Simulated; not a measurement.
Adsorption energy and surface dipole of H on the (100) surface of silicon (p(2x2) alternately buckled dimers; a constructed slab, bottom: dihydride, held), one in a cell of 60 Å², started at the site 'top Si', worked from the runs' numbers; total energies count from the potentials' own zero.

Level of theory: RPBE, at the PBE geometry (plane waves to 420 eV, PAW).

Slab: 41 atoms, 10.6 Å thick at the start with caps and adatoms under the adsorbate (thin: gaps and levels are the slab's own); k 3x3x1, smearing 0.01 eV, dipole-corrected; single point; on the structure that PBE left under its start's symmetry; spin-polarised, ending with about 0.3 μB a cell, a value that depends on the mesh; orders that need a larger cell were not tried, no spin-orbit, no U, no dispersion correction. The slab shows no gap over 0.04 eV on its mesh. At the end it is bonded to Si. In PBE it is, or lies within 0.03 eV of, the lowest of the starts that converged; the order may differ at this level.

```csv
quantity,value
slab with the adsorbate,-20583.400 eV
"clean slab, same cell and mesh",-20566.755 eV
"reference, ½ H2(g)",-16.036 eV
area of the cell,59.84 Å²
change of the step from the bottom to the top vacuum level,-0.175 eV
```

Q: What is the adsorption energy against this reference?

A: E(slab + adsorbate) − E(slab) − E(reference) = -0.61 eV, so in this state the adsorbate is more stable than in the reference, at a coverage of 1.67 a nm².

Q: What dipole does adsorption add to the slab along the outward normal (Helmholtz relation, ε₀ = 0.005526 e/(V·Å))?

A: p = −ε₀·A·ΔV = 0.058 e·Å = 0.28 D; its positive end points to the vacuum, which lowers the vacuum level.
